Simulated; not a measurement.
Consider BeTe in the zinc blende structure (space group F-43m, No. 216; a = 5.604 Å).

Structures relaxed with Kohn–Sham DFT with the PBEsol functional, run with PAW and 420 eV plane waves, no SOC.

Base:

Simulated powder pattern, Cu Kα, λ = 1.54184 Å (kinematic, ideal powder, no thermal factors, no anomalous dispersion; the 14 strongest lines at most, above 2 %, up to 2θ = 90°):

```csv
2θ (°),I/Imax (%),hkl
27.57,100,(111)
31.94,46,(200)
45.79,40,(220)
54.29,44,(311)
56.92,12,(222)
66.77,6.5,(400)
73.68,18,(331)
75.93,15,(420)
84.74,14,(422)
```

Now apply this change: a hydrostatic pressure of 4.5 GPa.

Q: Where do the lines fall after the change?

A: 
Simulated powder pattern, Cu Kα, λ = 1.54184 Å (kinematic, ideal powder, no thermal factors, no anomalous dispersion; the 14 strongest lines at most, above 2 %, up to 2θ = 90°):

| 2θ (°) | I/Imax (%) | hkl |
|---|---|---|
| 28.19 | 100 | (111) |
| 32.66 | 46 | (200) |
| 46.86 | 40 | (220) |
| 55.58 | 44 | (311) |
| 58.29 | 11 | (222) |
| 68.44 | 6.4 | (400) |
| 75.58 | 18 | (331) |
| 77.91 | 15 | (420) |
| 87.06 | 14 | (422) |

The indices refer to the base's conventional cell; one index is shown for lines that coincide.

Load acts through the strain it causes; cell and atoms are relaxed under it. No phonon test of stability was made.
